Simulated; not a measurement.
A geometry from early in the relaxation of the (111) surface of germanium, Sb on one of 1 atoms of the third shell, no caps (bottom of the slab: built like the top, H on every dangling bond, free).

```yaml
crystal:
  lattice:
    - [4.07294, 0.00000, 0.00000]
    - [-2.03647, 3.52727, 0.00000]
    - [0.00000, 0.00000, 28.50000]
  atoms:
    - { symbol: Ge, position: [0.00000, 0.00000, 0.33793] }
    - { symbol: Ge, position: [0.33333, 0.66667, 0.36710] }
    - { symbol: Ge, position: [0.33333, 0.66667, 0.45461] }
    - { symbol: Ge, position: [0.66667, 0.33333, 0.48379] }
    - { symbol: Ge, position: [0.66667, 0.33333, 0.57130] }
    - { symbol: Sb, position: [0.00000, 0.00000, 0.60047] }
    - { symbol: Ge, position: [0.00000, 0.00000, 0.68799] }
    - { symbol: Ge, position: [0.33333, 0.66667, 0.71716] }
    - { symbol: H, position: [0.00000, 0.00000, 0.28284] }
```

Slab: 9 atoms, 12.4 Å thick at the start with caps and adatoms (thin: gaps and levels are the slab's own); k 8x8x1, smearing 0.025 eV, dipole-corrected; one frame; held to the start's symmetry, so lower structures may exist; no spin (no spin-polarised run to compare, though such a face may carry moments), no spin-orbit, no U.

Which of the free atoms feel forces over three tenths of the largest in PBE, and what are they? Held atoms (counted from 1): 4, 5.



```csv
atom,Fx (eV/Å),Fy,Fz
Ge7,0.00,0.00,1.47
Sb6,0.00,0.00,0.91
```
